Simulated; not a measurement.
**SnO, response to strain**

Take SnO (space group P4/nmm, No. 129; a = 3.7685 Å, c = 4.5571 Å; layered, stacked along the Cartesian z axis; relaxed with 0.1 eV smearing) as the base. Axes: x, y, z lie along a, b, c of the conventional cell.

Strains are applied to the cell and any free atomic positions relax; under biaxial strain the out-of-plane vector relaxes too.

Level of theory: PBEsol-D3(BJ) (PAW, without spin-orbit coupling).

Notes on the quantities. energy relative to the base: free energy F.

| change | energy relative to the base | shortest interatomic distance |
|---|---|---|
| base | 0 meV/atom | 2.211 Å |
| biaxial strain +1.02 %, plane normal [001], relaxed out of plane | – | 2.220 Å |
| isotropic strain −1.77 % | [?] | 2.191 Å |
| isotropic strain −0.78 % | [?] | 2.202 Å |
| uniaxial strain ε_yy = +5.07 % | [?] | 2.217 Å |
| tensor shear ε_xy = +1.95 % | +7.2 meV/atom | 2.211 Å |

Question: What belongs in the blanks?

Answer: 
- isotropic strain −1.77 %, energy relative to the base: +8.8 meV/atom
- isotropic strain −0.78 %, energy relative to the base: +1.6 meV/atom
- uniaxial strain ε_yy = +5.07 %, energy relative to the base: +13 meV/atom

Stability against distortions was not tested. All final runs are without spin polarisation.
